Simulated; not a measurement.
## Effect of tensor shear ε_xy = +0.57 % on HgTe

The parent structure is HgTe in the zinc blende structure (space group F-43m, No. 216; a = 6.510 Å). Axes: x, y, z lie along the cube axes.

It is then changed as follows: a pure shear with ε_xy = ε_yx = 0.0057; the atoms relax in the strained cell.

All numbers come from Kohn–Sham DFT with the PBEsol functional, run with PAW and 420 eV plane waves, spin-orbit coupling left out. Γ-centred 9×9×9 mesh, Fermi–Dirac width 0.05 eV.

| quantity | base | changed | shift |
|---|---|---|---|
| space group | F-43m (No. 216) | Imm2 (No. 44) | – |
| shortest interatomic distance | 2.819 Å | 2.817 Å | -0.0014 Å |
| energy relative to the base (free energy F) | 0 meV/atom | +0.3 meV/atom | +0.3 meV/atom |
| pressure (mean of the normal stresses, compression positive) | 0.0 GPa | 0.0 GPa | 0.0 GPa |
| band gap | zero | zero | – |
| valley order (the lowest conduction-band minima on the path, energy above the VBM, named in the base's zone) | – | Γ 0.01 eV; L along [1-11] 0.59 eV; L along [11-1] 0.68 eV | – |
| stress (xx, yy, zz, yz, xz, xy; compression positive) (rough) | – | (0.0, 0.0, 0.0, 0.0, 0.0, -0.2) GPa | – |

Final structure:

```
HgTe
1.0
    0.01855     3.25489     3.25489
    3.25489     0.01855     3.25489
    3.27344     3.27344     0.00000
Hg Te
1 1
Direct
  0.00123   0.00123   0.99877
  0.24877   0.24877   0.25123
```

The shear stress and the small strain energy come from this one k-mesh and can shift somewhat on a denser one. With Hg and Te present, leaving out spin-orbit coupling can change the band edges. Stability against distortions was not tested. All final runs are without spin polarisation. Gaps under 0.05 eV, about the width of the smearing, are given as zero. Unstrained HgTe is a zero-gap semimetal in experiment as well.
